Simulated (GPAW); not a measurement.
Worked example: self-consistent single point of Zr2HC (P3m1, 4 atoms in the cell) in GPAW.

Computed with PBEsol, GPAW PAW datasets PBEsol (made by gpaw-setup) (plane waves; GPAW).

The change in words: lattice scaled by 0.98. Reference geometry:
```yaml
crystal:
  lattice:
    - [3.34191, 0.00000, 0.00000]
    - [-1.67095, 2.89418, 0.00000]
    - [0.00000, 0.00000, 5.46510]
  atoms:
    - { symbol: Zr, position: [0.00000, 0.00000, 0.76577] }
    - { symbol: Zr, position: [0.33333, 0.66667, 0.23473] }
    - { symbol: H, position: [0.00000, 0.00000, 0.38768] }
    - { symbol: C, position: [0.66667, 0.33333, 0.99582] }
```

Reference input (self-consistent single point, DFT PBEsol, plane waves, GPAW PAW datasets PBEsol (made by gpaw-setup)): mode = pw; ecut = 950 eV; xc = PBEsol; kpts = 13 13 7; mesh shift (steps) = 0 0 0; occupations.name = fermi-dirac; occupations.width = 0.1 eV; nbands = -10; convergence.forces = 0.001 eV/Å; symmetry.symmorphic = false; symmetry.tolerance = 0.0005; maxiter = 100. This run's input differs from it in these lines:

```diff
@@ -5,5 +5,5 @@
 atoms = Atoms(['Zr', 'Zr', 'H', 'C'],
-              cell=[[3.341910, 0.000000, 0.000000],
-                    [-1.670955, 2.894179, 0.000000],
-                    [0.000000, 0.000000, 5.465100]],
+              cell=[[3.275072, 0.000000, 0.000000],
+                    [-1.637536, 2.836295, 0.000000],
+                    [0.000000, 0.000000, 5.355798]],
               scaled_positions=[[0.000000, 0.000000, 0.765770],
```

Output (repeated stretches shortened):

```
     iter     time        total  log10-change:
                         energy   eigst   dens  force
iter:   1 --:--:--   -34.984004
iter:   2 --:--:--   -34.110882   -0.62  -0.98
iter:   3 --:--:--   -32.286483   -0.54  -1.05
iter:   4 --:--:--   -32.203266   -1.40  -1.44
iter:   5 --:--:--   -32.184409   -1.37  -1.52
iter:   6 --:--:--   -32.142487   -1.83  -1.74
iter:   7 --:--:--   -32.137858   -2.84  -2.02
iter:   8 --:--:--   -32.136596c  -3.55  -2.06
iter:   9 --:--:--   -32.123171   -2.53  -2.14
iter:  10 --:--:--   -32.123384c  -3.48  -2.59
iter:  11 --:--:--   -32.123213c  -4.31  -2.60
iter:  12 --:--:--   -32.122847c  -3.96  -2.65
iter:  13 --:--:--   -32.122479c  -4.53  -2.97
iter:  14 --:--:--   -32.122421c  -5.26  -3.26
   [... 2 lines left out ...]
iter:  17 --:--:--   -32.122368c  -6.52  -3.59
iter:  18 --:--:--   -32.122352c  -6.37  -3.75
iter:  19 --:--:--   -32.122338c  -6.35  -3.84
iter:  20 --:--:--   -32.122333c  -6.88  -3.98
iter:  21 --:--:--   -32.122334c  -7.58c -4.08c
iter:  22 --:--:--   -32.122336c  -7.51c -4.12c -2.39
iter:  23 --:--:--   -32.122337c  -8.22c -4.26c -3.03c
Converged after 23 iterations.

Dipole moment: (-2.722511, 1.571842, 0.956288) |e|*Ang

Energy contributions relative to reference atoms: (reference = -196710.908139)

Kinetic:        +28.305616
Potential:      -29.672480
External:        +0.000000
XC:             -31.454113
Entropy (-ST):   -0.085133
Local:           +0.741207
SIC:             +0.000000
--------------------------
Free energy:    -32.164903
Extrapolated:   -32.122337

Showing only first 2 kpts
 Kpt  Band  Eigenvalues  Occupancy
  0    12      7.39071    2.00000
  0    13     10.78483    0.00018
  0    14     11.25687    0.00000
  0    15     11.25688    0.00000

  1    12      7.36352    2.00000
  1    13     10.42861    0.00647
  1    14     11.13943    0.00001
  1    15     11.13944    0.00001

Fermi level: 9.85551

No gap
No difference between direct/indirect transitions
Energy (eV): -32.122337

Forces in eV/Ang:
  0 Zr    0.00000    0.00000   -0.22424
  1 Zr    0.00000    0.00000    0.21344
  2 H     0.00000   -0.00000    0.03485
  3 C    -0.00000    0.00000   -0.02373

Stress tensor:
    -0.040949     0.000000     0.000000
     0.000000    -0.040949    -0.000000
     0.000000    -0.000000    -0.039268
Stress (GPa, Voigt): [-6.5608 -6.5608 -6.2914 -0.      0.      0.    ]
```

The run converged in 23 iterations. GPAW prints stress with tension positive. Against the reference run the free energy goes up by 3.9 meV/atom and the largest force goes from 0.288 to 0.224 eV/Å.

The starting cell comes from a database of computed structures (which also holds hypothetical and non-ambient phases and stackings), without a prior relaxation at this level. For this run, on top of that: lattice scaled by 0.98.

Cost on one core of a shared machine: roughly 4 min.
